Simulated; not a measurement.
diamond-type Sn, (110) cell, strained to Sn -2.0% (held in plane at the lattice of Sn strained by -2 %) (the substrate's cell is 0.1 % off cubic on its mesh, so the two in-plane strains differ): strain -1.95 and -2.09 % in plane, +1.53 % along the normal after relaxing.

```
CELL_PARAMETERS angstrom
      4.61618     0.00000     0.00000
      0.00000     6.51897     0.00000
      0.00000     0.00000     4.77998
ATOMIC_POSITIONS crystal
  Sn 0.00000 0.99671 0.00000
  Sn 0.50000 0.25329 0.00000
  Sn 0.50000 0.49671 0.50000
  Sn 0.00000 0.75329 0.50000
```

Levels used, each named beside its values: PBE (plane waves to 420 eV, PAW); r2SCAN (plane waves to 500 eV, PAW); PBE with spin-orbit coupling (plane waves to 420 eV, PAW); HSE06 (plane waves to 420 eV, PAW); HSE06 with spin-orbit coupling (plane waves to 420 eV, PAW). Geometries and values that name no level are of the first. Values not marked SOC have no spin–orbit coupling. Its k-point mesh 7×5×7, Fermi–Dirac width 0.01 eV. HSE06 ran on meshes of its own (4×3×4); its edges and gaps are taken over the mesh and over extra points off it, mostly where PBE has its edges.

All levels ran on one geometry.

| level | mesh | gap (eV) | valence edge over the mean potential (eV) | conduction edge (eV) |
|---|---|---|---|---|
| PBE | 7×5×7 | closed, bands overlapping by 0.4 | – | – |
| r2SCAN | 7×5×7 | closed, bands overlapping by 0.3 | – | – |
| HSE06 | 4×3×4 | under 0.05 | – | – |
| PBE+SOC | 7×5×7 | closed, bands overlapping by 0.5 | – | – |
| HSE06+SOC | 4×3×4 | closed, bands overlapping by 0.1 | – | – |
